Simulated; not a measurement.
Model: alpha-Al2O3(0001), fully hydroxylated, (sqrt3 x sqrt3)R30 cell, 3 oxygen layers, lowest OH layer fixed; cell 8.3 x 8.3 Å at 120°; about 4 Å thick over the host's atoms, 18 atoms held. Method: PBE-D3(BJ) (plane waves to 420 eV, PAW). k mesh 1 x 1 x 1. The slab states were run without spin polarisation. No spin-orbit coupling. Results hold for this slab, coverage and mesh. All energies are electronic energies at 0 K, without vibrations. Each state was relaxed from one prepared geometry.

End state of this step: H2O attacks the fragment of HfCl4 (once exchanged) and HCl forms. Atoms near the product:

| atom | x (Å) | y (Å) | z (Å) |
|---|---|---|---|
| O(1) | -1.715 | 2.789 | 6.257 |
| O(4) | 0.894 | 4.177 | 6.126 |
| O(6) | -1.595 | 5.426 | 6.135 |
| H(48) | 0.875 | 1.000 | 7.143 |
| H(49) | -0.741 | 2.744 | 6.376 |
| H(52) | 1.103 | 4.130 | 7.080 |
| H(54) | -1.681 | 5.191 | 7.081 |
| H(56) | 0.638 | 7.039 | 7.114 |
| Hf(a0) | -3.364 | 3.030 | 7.786 |
| Cl(a2) | 0.732 | 3.881 | 9.244 |
| Cl(a3) | -2.413 | 1.105 | 8.964 |
| Cl(a4) | -5.340 | 3.562 | 9.034 |
| O(b0) | -2.092 | 4.375 | 8.660 |
| H(b1) | -0.600 | 4.077 | 9.034 |
| H(b2) | -2.418 | 4.991 | 9.335 |

Problem. What energy does it take to move HCl into the gas, one a cell, with the surface relaxed behind it, and what are its closest contacts before it leaves?

Solution. 0.47 eV. Its closest contacts to the rest of the cell: H(b1)...O(b0) 1.57 Å, H(b1)...H(b2) 2.06 Å, Cl(a2)...H(52) 2.21 Å.
